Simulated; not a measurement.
Start from a hypothetical crystal of B, not boron's stable icosahedral form (space group Cmce, No. 64; a = 2.938 Å, b = 5.324 Å, c = 3.264 Å).

Method: PBE, without spin-orbit coupling.

For the base:

The pressure comes out as 0.0 GPa. The band gap is zero.

Perturbation: the cell is scaled by 0.9909 in all directions; the atoms relax in the strained cell.

**Question.** What does the calculation give for the energy relative to the base, largest internal atomic displacement, pressure and band gap after the change?

**Answer.** The energy grows by 4.0 meV/atom; the largest internal atomic displacement amounts to 0.001 Å; the pressure goes from zero to 7.6 GPa; the band gap remains zero.

Each relaxation kept the symmetry of its starting cell; stability was not tested.
